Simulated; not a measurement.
**Effect of biaxial strain −1.20 %, plane normal [001], relaxed out of plane on SrTiO3**

Base system: SrTiO₃ in the cubic perovskite structure (space group Pm-3m, No. 221; a = 3.936 Å). Axes: x, y, z lie along the cube axes.

Modification: biaxial strain −1.20 %, plane normal [001], relaxed out of plane (Cartesian); in-plane vectors clamped, the third vector and the atoms free.

Method: PBE/PAW, no spin-orbit coupling. k-mesh 8×8×8 (Γ-centred); smearing 0.05 eV (Fermi–Dirac).

- Space group = P4/mmm (No. 123) (base Pm-3m (No. 221))
- Energy relative to the base (free energy F) = +4.0 meV/atom
- Pressure (mean of the normal stresses, compression positive) = 2.99 GPa (base 0.01 GPa)
- Band gap = 1.83 eV (base 1.84 eV)
- Gap character = indirect, A → Γ
- Smallest direct gap = 2.21 eV (base 2.20 eV)
- Out-of-plane strain = +0.79 %
- Ratio −ε⊥/ε∥ = 0.66
- Mean in-plane stress (compression positive) = +4.5 GPa

Final structure (turned so that z lies along the plane normal):

```
SrTiO3
1.0
    3.88918     0.00000     0.00000
    0.00000     3.88918     0.00000
    0.00000     0.00000     3.96745
Sr Ti O
1 1 3
Direct
  0.00000   0.00000   0.00000
  0.50000   0.50000   0.50000
  0.50000   0.00000   0.50000
  0.00000   0.50000   0.50000
  0.50000   0.50000   0.00000
```

No phonon test of stability was made. All final runs are without spin polarisation. Many cubic perovskites are stable only at high temperature; tilts and polar distortions were not tested. Labels are those of the standard path for the cell's own space group.
